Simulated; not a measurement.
```
CELL_PARAMETERS angstrom
      8.52875     0.00018     0.00077
     -4.26422     7.38712     0.00039
      0.00125     0.00145    13.90486
ATOMIC_POSITIONS crystal
  Cd 0.17154 0.34243 0.00497
  Cd 0.17571 0.33800 0.49456
  Cd 0.17067 0.82886 0.00639
  Cd 0.17561 0.83743 0.50134
  Cd 0.66660 0.33394 0.00593
  Cd 0.65773 0.32865 0.50106
  Cd 0.65808 0.82851 0.00425
  Cd 0.65714 0.82874 0.50338
  Cd 0.33323 0.16622 0.24995
  Cd 0.33717 0.16200 0.74677
  Cd 0.33390 0.66734 0.25164
  Cd 0.33675 0.67475 0.75410
  Cd 0.83303 0.16593 0.24323
  Cd 0.82516 0.16283 0.74512
  Cd 0.83331 0.66728 0.24508
  Cd 0.83409 0.66690 0.74350
  S  0.16939 0.33578 0.19038
  Se 0.16915 0.33629 0.68630
  S  0.16838 0.83316 0.19111
  S  0.16871 0.83257 0.68682
  S  0.66522 0.33331 0.19015
  S  0.66568 0.33338 0.68590
  S  0.66370 0.83122 0.18861
  S  0.66335 0.83123 0.68855
  S  0.33269 0.16459 0.43590
  Se 0.33187 0.16504 0.93881
  S  0.33355 0.66835 0.43680
  S  0.33310 0.66757 0.93987
  Se 0.83242 0.16530 0.43536
  Se 0.83373 0.16619 0.93797
  Se 0.83442 0.66803 0.43769
  Se 0.83492 0.66818 0.93648
```

The mixing enthalpy is taken against the end members in the wurtzite type, relaxed in the same cell and mesh.

All values below come from PBE (plane waves to 420 eV, PAW). No spin–orbit coupling; PBE gaps are too small against experiment. Its k-point mesh 4×4×2, Fermi–Dirac width 0.01 eV.

Question: Give the composition and order of this alloy cell, and its volume, bond lengths, mixing enthalpy and gap.

Answer: A 32-atom cell of Cd(S,Se) started in the wurtzite structure, site fractions S 0.625, Se 0.375, short-range order -0.11 among the nearest mixed sites (0 is random, a negative value favours unlike neighbours), space group P1 at the end.
```
Quantity                                                                                               Result
----------------------------------------------------------  -------------------------------------------------
volume per atom                                                                                      27.38 Å³
Cd–S bonds (within 1.22 times the sum of covalent radii)         2.579 Å on average, from 2.562 to 2.598 (40)
Cd–Se bonds (within 1.22 times the sum of covalent radii)        2.664 Å on average, from 2.643 to 2.683 (24)
mixing enthalpy per site of the mixed sublattice                                                       11 meV
departure of the mean lattice parameter from Vegard's line  under 0.15 %, inside the noise of the relaxations
PBE gap over the mesh and listed points off it                                                        0.80 eV
gap bowing from this cell (PBE)                                                                        0.4 eV
```
